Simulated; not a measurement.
A computed series for KNbO3: pressure series

The reference is KNbO3 in the cubic perovskite structure (space group Pm-3m, No. 221; a = 4.0264 Å).

Cell and atoms are relaxed at each pressure.

All numbers come from PBE, PAW, 420 eV (no spin-orbit coupling).

```json
[
 {"pressure (GPa)": "-2", "volume per atom (Å³/atom)": "13.209"},
 {"pressure (GPa)": "-1", "volume per atom (Å³/atom)": "13.131"},
 {"pressure (GPa)": "0", "volume per atom (Å³/atom)": "13.055"},
 {"pressure (GPa)": "7", "volume per atom (Å³/atom)": "?"},
 {"pressure (GPa)": "15", "volume per atom (Å³/atom)": "12.142"},
 {"pressure (GPa)": "30", "volume per atom (Å³/atom)": "11.484"},
 {"pressure (GPa)": "50", "volume per atom (Å³/atom)": "10.823"},
 {"pressure (GPa)": "75", "volume per atom (Å³/atom)": "10.198"},
 {"pressure (GPa)": "100", "volume per atom (Å³/atom)": "9.709"}
]
```

### Question
Fit the third-order Birch–Murnaghan form P(V) = (3B₀/2)[(V₀/V)^(7/3) − (V₀/V)^(5/3)]·[1 + (3/4)(B₀′ − 4)((V₀/V)^(2/3) − 1)] (squares taken in P) to the rows shown and predict the withheld row.

### Answer
Least squares on the printed values gives V₀ = 13.055 Å³/atom, B₀ = 178 GPa, B₀′ = 4.3; this predicts 12.588 Å³/atom, and the run gives 12.585 Å³/atom, 0.003 lower.

Load acts through the strain it causes; cell and atoms are relaxed under it. Whether these cells are dynamically stable was not tested. No other phases were tried under pressure. Many cubic perovskites are stable only at high temperature; tilts and polar distortions were not tested. This is not the structure that KNbO3 has at room temperature and ambient pressure.
